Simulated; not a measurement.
Consider MoTe2 in the 2H-MoS2 type structure (space group P6_3/mmc, No. 194; a = 3.4966 Å, c = 13.6958 Å; layered, stacked along the Cartesian z axis).

Calculations: PBE-D3(BJ)/PAW, without spin-orbit coupling.

For the base:

| Item | Result |
|---|---|
| Band gap | 0.60 eV |
| Smallest direct gap | 1.03 eV |

Now apply this change: a free-standing slab of 2 layers (6 atoms, 3 a layer) is cut normal to the stacking axis, with 15 Å of vacuum and the in-plane cell relaxed.

Problem. How does this affect the excess energy per area of both faces?

Solution. The excess energy per area of both faces (slab less bulk energy over the cell's area: twice a surface energy) comes out as 0.62 J/m².

Problem. What happens to the band gap?

Solution. The band gap grows by 0.224 eV (0.60 eV → 0.83 eV).

Problem. Estimate the effect on the thickness between the outermost nuclei.

Solution. The thickness between the outermost nuclei is 10.48 Å.

Problem. What does the calculation give for the smallest direct gap after the change?

Solution. The smallest direct gap increases by 0.11 eV, from 1.03 eV to 1.14 eV.

Slab and bulk use different k-meshes, which limits the precision of the excess energy. Spin-orbit coupling, missing from the scalar runs, can matter with Te. Whether these cells are dynamically stable was not tested. The D3 term's C6 switches between coordination references near this geometry, which can add small steps to energies.
